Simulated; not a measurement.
Take Ti in the hcp (Mg type) structure (space group P6_3/mmc, No. 194) as the base.

```yaml
crystal:
  lattice:
    - [2.93914, 0.00000, 0.00000]
    - [-1.46957, 2.54537, 0.00000]
    - [0.00000, 0.00000, 4.65010]
  atoms:
    - { symbol: Ti, position: [0.33333, 0.66667, 0.75000] }
    - { symbol: Ti, position: [0.66667, 0.33333, 0.25000] }
```

The other end (x = 1) is Hf in the hcp (Mg type) structure (space group P6_3/mmc, No. 194): 22.54 Å³/atom, gap zero.

Computed with plane-wave PAW DFT at the PBE level (unnamed code 420 eV), scalar-relativistic without spin-orbit coupling.

Hf replaces a fraction x of Ti; each row is one arrangement (x, atoms in the cell, starting space group or random), fully relaxed.

One change was made to it. Results:

```json
[
 {"quantity": "mixing energy (to 0.01 eV only: unlike meshes or grids)", "base": "–", "after": "+0.03 eV/atom"},
 {"quantity": "band gap", "base": "zero", "after": "zero"},
 {"quantity": "volume per atom", "base": "17.39 Å³", "after": "19.99 Å³"}
]
```

Question: Which of these changes matches the shifts?
A) x(Hf) = 0.5, 8 atoms, P2_1/m
B) x(Hf) = 0.167, 6 atoms, P-62m
C) x(Hf) = 0.75, 8 atoms, Pmmn
D) x(Hf) = 0.25, 8 atoms, Pmm2

Answer: A, x(Hf) = 0.5, 8 atoms, P2_1/m. For comparison, the volume per atom in the other runs: x(Hf) = 0.75, 8 atoms, Pmmn gives 21.32 Å³; x(Hf) = 0.167, 6 atoms, P-62m gives 18.28 Å³; x(Hf) = 0.25, 8 atoms, Pmm2 gives 18.75 Å³.

These are small ordered cells, not random alloys; other orderings at the same x differ. Spin-orbit coupling, missing from the scalar runs, can matter with Hf. No phonon test of stability was made. All final runs are without spin polarisation.
